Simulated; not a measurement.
Band offset of MgSe/AgCl (001) on BaO by the potential line-up, from a (001) superlattice of 6 layers of MgSe and 6 of AgCl (both in the rock salt type), in-plane lattice that of BaO; the cell holds Mg6Se6Ag6Cl6. Offsets are the edge of AgCl less that of MgSe.

Values marked by level come from PBE (plane waves to 420 eV, PAW); r2SCAN (plane waves to 500 eV, PAW); HSE06 (plane waves to 420 eV, PAW). Geometries and values that name no level are of the first. Scalar-relativistic, without spin–orbit coupling; PBE gaps are too small against experiment. Its k-point mesh 6×6×1, Fermi–Dirac width 0.01 eV. HSE06 ran on meshes of its own (4×4×1, 5×5×4); its edges and gaps are taken over the mesh and over extra points off it, mostly where PBE has its edges.

```
quantity (eV)                                         MgSe   AgCl
---------------------------------------------------  -----  -----
valence edge over the bulk's mean potential (HSE06)  1.933  0.770
conduction edge over the same (HSE06)                4.433  3.142
```

In the superlattice the mean electrostatic potential energy in AgCl lies +0.160 eV against that in MgSe (PBE).

Task: Work out the offsets and the type of alignment.

Result: Valence: 0.770 − (1.933) + (+0.160) = -1.003 eV. Conduction: 3.142 − (4.433) + (+0.160) = -1.131 eV. The junction is type II (staggered).
